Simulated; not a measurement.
Consider a (110) superlattice of 1 layers of CdSe and 17 of HgSe (both in the zinc blende type), in-plane lattice that of CdSe; the cell holds Cd1Se18Hg17 (CdSe held in this type, which need not be the stable form).

Method: PBE (plane waves to 420 eV, PAW). Spin–orbit coupling is left out; with elements this heavy it can move edges by tenths of an eV. Its k-point mesh 7×5×1, Fermi–Dirac width 0.01 eV.

Question: Predict its period and gap.

Answer: period: 40.18 Å
in-plane lattice vector: 4.382 Å
strain of bulk HgSe held on this lattice, in plane and along the normal: -1.02 and -1.05 %, then +0.99 %
PBE gap of the superlattice over the mesh and listed points off it: under 0.05 eV
